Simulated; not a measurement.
# Cs2AgBiBr6, pressure series

Base system: Cs$_{2}$AgBiBr$_{6}$ (space group Fm-3m, No. 225; a = 11.4791 Å).

Cell and atoms are relaxed at each pressure.

Calculations: plane-wave PAW DFT at the PBE level (unnamed code 420 eV), no spin-orbit coupling.

| case | shortest interatomic distance | density | electron mass | band gap | smallest direct gap |
|---|---|---|---|---|---|
| base | 2.854 Å | 4.66 g/cm³ | 0.35 mₑ along k, 0.26 mₑ across (at L) | 1.33 eV | 2.30 eV |
| pressure −2 GPa | 2.956 Å | 3.97 g/cm³ | 0.32 mₑ along k, 0.28 mₑ across (at L) | 1.58 eV | 2.20 eV |
| pressure −1 GPa | 2.916 Å | 4.40 g/cm³ | 0.34 mₑ along k, 0.27 mₑ across (at L) | 1.42 eV | 2.30 eV |
| pressure 0.3 GPa | ___ | 4.73 g/cm³ | 0.35 mₑ along k, 0.26 mₑ across (at L) | 1.30 eV | 2.30 eV |
| pressure 0.7 GPa | 2.813 Å | 4.81 g/cm³ | 0.35 mₑ along k, 0.26 mₑ across (at L) | 1.27 eV | 2.30 eV |
| pressure 1.5 GPa | 2.776 Å | 4.96 g/cm³ | 0.36 mₑ along k, 0.25 mₑ across (at L) | 1.22 eV | 2.31 eV |
| pressure 3 GPa | 2.722 Å | 5.19 g/cm³ | 0.36 mₑ along k, 0.25 mₑ across (at L) | 1.14 eV | ___ |
| pressure 5 GPa | 2.668 Å | 5.45 g/cm³ | 0.37 mₑ along k, 0.25 mₑ across (at L) | 1.05 eV | 2.36 eV |
| pressure 7.5 GPa | 2.617 Å | 5.73 g/cm³ | 0.37 mₑ along k, 0.24 mₑ across (at L) | 0.96 eV | 2.37 eV |
| pressure 10 GPa | 2.577 Å | 5.97 g/cm³ | 0.38 mₑ along k, 0.24 mₑ across (at L) | 0.87 eV | 2.37 eV |

**Question.** Complete the table.

**Answer.** 
- pressure 0.3 GPa, shortest interatomic distance: 2.835 Å
- pressure 3 GPa, smallest direct gap: 2.34 eV

With Bi present, leaving out spin-orbit coupling can change the band edges. Load acts through the strain it causes; cell and atoms are relaxed under it. Masses are band curvatures over ±0.01 Å⁻¹ around the edge. Along k means along the line from Γ to the band edge. Stability against distortions was not tested. Competing high-pressure phases were not computed.
